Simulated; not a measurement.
Defect migration in LaNbO4 (C2/c): interstitial Li, charge state +1. These are PBE, PAW (plane waves to 420 eV) values and carry that method's errors.

96-site cell at the relaxed PBE lattice, the Γ point alone, smearing 0.01 eV, spin-restricted, no finite-size correction. Energies are static. Spin-orbit coupling is left out. The charge state is imposed; whether it is stable for some Fermi level was not computed. Sites that were not tried may lie lower.

The step: a direct jump of one Li atom; the atom moves 3.25 Å along (0.00, 0.15, -0.50) of the unit cell; the moving atom starts with neighbours 2 O at 2.04, 2 O at 2.05, O at 2.29, O at 2.30 Å and ends with 2 O at 2.04, 2 O at 2.05, O at 2.29, O at 2.30 Å. On the band's own sampling the forward barrier is 1.38 eV. Harmonic modes of the moving Li atom alone, all others held, come from finite differences of 0.015 Å. The saddle point's order was not checked.

**Question.** Give the atom's modes at both geometries.

**Answer.** start 9.8, 13.2, 13.6 THz; saddle point 8.4i, 9.4 and 25.8 THz.

**Question.** What attempt frequency and zero-point change of the barrier follow from these modes alone, and what classical rate at 1000 K?

**Answer.** ν = (9.8 × 13.2 × 13.6) / (9.4 × 25.8) ≈ 7.3 THz. The zero-point energy changes the barrier by h/2 × (35.2 − 36.6) THz = -0.003 eV. The classical rate is ν exp(−1.38/0.0862) ≈ 800000 s⁻¹. One atom's modes give a rough prefactor, not that of the whole cell.
